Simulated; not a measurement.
Here is the system:

```yaml
crystal:
  lattice:
    - [3.81355, 0.00000, 0.00000]
    - [-1.90677, 3.30263, 0.00000]
    - [0.00000, 0.00000, 6.53120]
  atoms:
    - { symbol: Ga, position: [0.33333, 0.66667, 0.00273] }
    - { symbol: Ga, position: [0.66667, 0.33333, 0.50273] }
    - { symbol: P, position: [0.33333, 0.66667, 0.37227] }
    - { symbol: P, position: [0.66667, 0.33333, 0.87227] }
```

The numbers are results of r2SCAN with spin-orbit coupling, rigid bands (plane waves, PAW), not measurements. Condition of this run: uniaxial stress along c of -5.6 GPa (compression positive) (the target of the relaxation). Geometry: cell and atoms relaxed with PBEsol, then loaded as said.

**Question.** Predict the electron conductivity mass (n e² τ/σ) at 300 K, by direction if it differs.

**Answer.** 0.45 (x), 0.45 (y), 0.199 (z) mₑ.

**Question.** Predict the hole conductivity mass (n e² τ/σ) at 300 K, by direction if it differs.

**Answer.** 0.54 (x), 0.54 (y), 1.00 (z) mₑ.

**Question.** And the band gap?

**Answer.** 1.52 eV at this level; semilocal functionals usually fall short of the measured gap.

Rigid bands, one relaxation time for all states, no polarons. Geometry: cell and atoms relaxed with PBEsol.
